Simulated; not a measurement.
Structure of amorphous Ti$_{24}$Al$_{12}$C$_{12}$ (periodic cell): The frame is taken from the quench, at a set temperature of 300 K (mean kinetic temperature of the stretch 348 K), run with the CHGNet potential and a short-range wall. The volume is set by the preparation, not predicted. It is a model cell: composition and starting density were chosen by hand, and all elements were melted together. Levels lie close to the Fermi energy in this frame, and no moments were tried. The stretch lasted under a few ps.

```
CELL_PARAMETERS angstrom
      8.75391     0.00000     0.00000
      0.00000     8.75391     0.00000
      0.00000     0.00000     8.75391
ATOMIC_POSITIONS crystal
  Ti 0.41661 0.56517 0.30677
  Ti 0.88335 0.48581 0.94580
  Ti 0.34127 0.20419 0.87956
  Ti 0.20589 0.53318 0.87010
  Ti 0.29123 0.72829 0.57532
  Ti 0.62206 0.76659 0.13801
  Ti 0.50111 0.72774 0.81707
  Ti 0.37190 0.90651 0.04008
  Ti 0.54765 0.00168 0.65868
  Ti 0.97054 0.68078 0.64299
  Ti 0.87627 0.00180 0.65877
  Ti 0.05652 0.86608 0.37442
  Ti 0.22119 0.06996 0.60328
  Ti 0.69951 0.55657 0.69313
  Ti 0.53962 0.46331 0.00252
  Ti 0.81464 0.79861 0.90550
  Ti 0.84927 0.60047 0.26699
  Ti 0.11968 0.50000 0.41824
  Ti 0.67765 0.75453 0.47384
  Ti 0.39099 0.41957 0.63615
  Ti 0.12478 0.87826 0.85836
  Ti 0.15400 0.69202 0.12580
  Ti 0.98698 0.36205 0.64903
  Ti 0.90707 0.98740 0.12370
  Al 0.01455 0.18943 0.88935
  Al 0.40068 0.92561 0.36476
  Al 0.98922 0.17785 0.38986
  Al 0.19857 0.10923 0.16036
  Al 0.69938 0.04845 0.36590
  Al 0.68411 0.34823 0.43662
  Al 0.77985 0.26303 0.13420
  Al 0.07429 0.37948 0.14337
  Al 0.29352 0.26306 0.38829
  Al 0.67704 0.26856 0.75817
  Al 0.63065 0.04302 0.94749
  Al 0.47856 0.22611 0.16292
  C  0.49599 0.60925 0.56112
  C  0.38690 0.64985 0.03568
  C  0.07970 0.88667 0.62025
  C  0.12471 0.91672 0.10807
  C  0.34826 0.95306 0.79768
  C  0.73979 0.80877 0.68178
  C  0.17348 0.51280 0.64678
  C  0.80833 0.84592 0.29340
  C  0.84426 0.53248 0.49008
  C  0.23157 0.70600 0.34987
  C  0.68358 0.62526 0.94094
  C  0.01322 0.67378 0.88741
```

All values below come from PBE, scalar-relativistic without spin-orbit coupling (plane waves to 420 eV, PAW). Sampling: one k-point at (1/4, 1/4, 1/4); Fermi-Dirac width 0.1 eV; no spin polarisation. One k-point is coarse where levels lie close to the Fermi energy, as here: forces can move by some tenths of an eV/Å on a denser mesh.

Problem. What static pressure (without the ions' kinetic part) does the frame have on this sampling and cutoff?

Solution. 2.61 GPa

Problem. What forces act on the atoms?

Solution. 
```tsv
atom	Fx	Fy	Fz
Ti1	0.36	0.66	0.02
Ti2	-0.28	0.38	-1.12
Ti3	0.62	-0.92	-0.36
Ti4	0.44	0.08	0.53
Ti5	-0.98	0.57	0.60
Ti6	-0.68	-0.05	0.17
Ti7	-0.91	0.63	0.18
Ti8	-0.01	-0.18	-0.36
Ti9	-0.62	-0.06	-0.35
Ti10	0.36	-0.11	1.29
Ti11	0.16	0.85	-0.47
Ti12	0.13	-0.15	-0.04
Ti13	-0.40	-0.13	1.17
Ti14	0.01	-0.62	0.22
Ti15	-0.45	0.29	-0.84
Ti16	0.77	0.57	-1.07
Ti17	-0.21	-0.46	-0.51
Ti18	-0.98	0.99	0.13
Ti19	-1.65	-0.04	-0.82
Ti20	0.27	-0.82	-0.19
Ti21	0.29	1.06	-0.89
Ti22	-0.72	-1.39	-0.13
Ti23	-0.51	-0.45	-0.15
Ti24	-0.37	-0.30	0.57
Al25	-0.20	0.04	0.23
Al26	0.20	0.03	-0.32
Al27	-0.14	0.37	-0.14
Al28	0.06	1.13	0.16
Al29	0.10	-0.26	-0.29
Al30	-0.10	0.71	0.43
Al31	-0.07	0.56	0.30
Al32	0.67	-0.36	0.01
Al33	1.06	0.35	0.09
Al34	0.19	-0.23	0.19
Al35	0.29	0.23	1.05
Al36	-0.16	-1.34	0.37
C37	0.84	0.21	0.13
C38	0.03	0.40	0.55
C39	0.26	-0.36	-0.60
C40	0.49	-1.17	0.10
C41	0.66	0.00	-0.77
C42	-0.18	0.11	1.16
C43	-0.37	1.33	-1.13
C44	0.48	0.21	-0.88
C45	0.30	-0.29	0.25
C46	0.25	-0.28	0.04
C47	0.19	-1.24	0.14
C48	0.50	-0.54	1.34
```
(forces in eV/Å)
